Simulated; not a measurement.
Starting structure for a constructed model of the (0001) surface of hcp Ru, a layer of Pd in place of the second plane (bottom of the slab: a bare face, its two planes held).

```
CELL_PARAMETERS angstrom
      2.72140     0.00000     0.00000
     -1.36070     2.35680     0.00000
      0.00000     0.00000    27.00000
ATOMIC_POSITIONS crystal
  Ru 0.66667 0.33333 0.30280
  Ru 0.33333 0.66667 0.38230
  Ru 0.66667 0.33333 0.46181
  Ru 0.33333 0.66667 0.54131
  Pd 0.66667 0.33333 0.61925
  Ru 0.33333 0.66667 0.69720
```

Calculation: PBE (plane waves to 420 eV, PAW).

Model: 6-atom slab, 10.6 Å thick at the start with caps and adatoms (thin: gaps and levels are the slab's own), 16x16x1 mesh, Fermi-Dirac 0.1 eV, dipole correction, 2 atoms held, the rest relaxed; held to the start's symmetry, so lower structures may exist; no spin, no spin-orbit, no U. Held atoms (counted from 1): 1, 2.

Which atoms move most when this structure relaxes, how far, and what energy is gained?

the energy falls by 0.21 eV. In PBE it lies 0.33 eV a 1x1 cell over the lowest computed structure of the same composition (a layer of Pd in place of the third plane). Moves over a fifth of the largest (Å, atoms counted from 1):

| atom | Δx | Δy | Δz |
|---|---|---|---|
| Ru6 | 0.00 | 0.00 | 0.26 |
| Pd5 | 0.00 | 0.00 | 0.15 |
| Ru4 | 0.00 | 0.00 | -0.06 |

Path of the relaxation:

```tsv
step	E − E_final (eV)	largest force component (eV/Å)
1	0.206	1.823
2	0.014	0.304
3	0.000	0.034
4	0.000	0.008
```
